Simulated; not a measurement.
Take LiC (space group Immm, No. 71) as the base.

```
LiC
1.0
   -1.78681     2.40241     2.65261
    1.78681    -2.40241     2.65261
    1.78681     2.40241    -2.65261
Li C
2 2
Direct
  0.73856   0.23856   0.50000
  0.26144   0.76144   0.50000
  0.86924   0.00000   0.86924
  0.13076   0.00000   0.13076
```

All numbers come from PBEsol (PAW; 420 eV plane waves; scalar-relativistic without spin-orbit coupling), earlier PAW set.

Base values:

The smallest direct gap comes out as 3.43 eV and the band gap is 3.16 eV.

Now apply this change: every lattice vector is shortened by 4.52 %, atoms relaxed at fixed cell.

Q: How does this affect the smallest direct gap and band gap?

A: The smallest direct gap decreases by 0.32 eV (3.43 eV → 3.11 eV); the band gap falls by 0.305 eV, from 3.16 eV to 2.86 eV.

The cells carry an imposed strain or load. Semilocal Kohn–Sham gaps tend to fall short of experiment. No phonon test of stability was made.
